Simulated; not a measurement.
Consider a (0001) superlattice of 6 layers of GaN and 6 of InN (both in the wurtzite type), in-plane lattice that of InN strained by -3 %; the cell holds Ga6N12In6.

Method: PBE (plane waves to 420 eV, PAW). Scalar-relativistic, without spin–orbit coupling; PBE gaps are too small against experiment. Its k-point mesh 12×12×1, Fermi–Dirac width 0.01 eV.

Predict its period and gap.


| Quantity | Result |
|---|---|
| period | 32.93 Å |
| in-plane lattice vector | 3.473 Å |
| strain of bulk GaN held on this lattice, in plane and along the normal | +7.93 %, then -3.49 % |
| strain of bulk InN held on this lattice, in plane and along the normal | -3.00 %, then +2.17 % |
| PBE gap of the superlattice over the mesh and listed points off it | under 0.05 eV, a closing that PBE's small gaps can cause |
| slope of the mean potential energy in GaN, along [0001] | +2.8 MV/cm × e (with the gap closed, free charge can screen the polarisation field) |
| slope of the mean potential energy in InN, along [0001] | -1.9 MV/cm × e (likewise open to screening) |
